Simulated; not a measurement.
Co_Si in beta Si3N4 (start: the Si(1) site; 84-site cell, 2×2×2 shifted sampling). All values below come from PBE, PAW (plane waves to 420 eV). Total energies of the localised charge states, counted from that of charge +1, and their image corrections (point charge with alignment); the host's valence-band maximum lies at 8.028 eV on the cells' energy zero and its gap is 4.25 eV.

```json
[
 {"charge": "+1", "moment (μB)": "not spin-polarised", "E − E(first) (eV)": "0.000", "correction (eV)": "0.241"},
 {"charge": "0", "moment (μB)": "1.0", "E − E(first) (eV)": "8.404", "correction (eV)": "0.000"},
 {"charge": "−1", "moment (μB)": "4.0", "E − E(first) (eV)": "16.943", "correction (eV)": "0.163"},
 {"charge": "−2", "moment (μB)": "3.0", "E − E(first) (eV)": "26.673", "correction (eV)": "0.782"}
]
```

Task: Derive the transition levels above the valence-band maximum and say which of them are thermodynamic.

Result: A level is the Fermi energy at which two charges have equal formation energy: ε(q/q′) = [E(q′) + corr(q′) − E(q) − corr(q)] / (q − q′) − E_VBM.
ε(+1/0) = [(8.404 + 0.000) − (0.000 + 0.241)] / 1 − 8.028 = 0.14 eV
ε(0/−1) = [(16.943 + 0.163) − (8.404 + 0.000)] / 1 − 8.028 = 0.67 eV
ε(−1/−2) = [(26.673 + 0.782) − (16.943 + 0.163)] / 1 − 8.028 = 2.32 eV
Thermodynamic levels at least 0.1 eV inside the gap: (+1/0) at 0.14 eV; (0/−1) at 0.67 eV; (−1/−2) at 2.32 eV. They hold to tenths of an eV in this cell. Charges with a result: +1, 0, −1, −2. Others weren't obtained, and one of them could lie lower, also by skipping a charge. Flagged in the runs: a host whose relaxation on this sampling wasn't shown to rest.
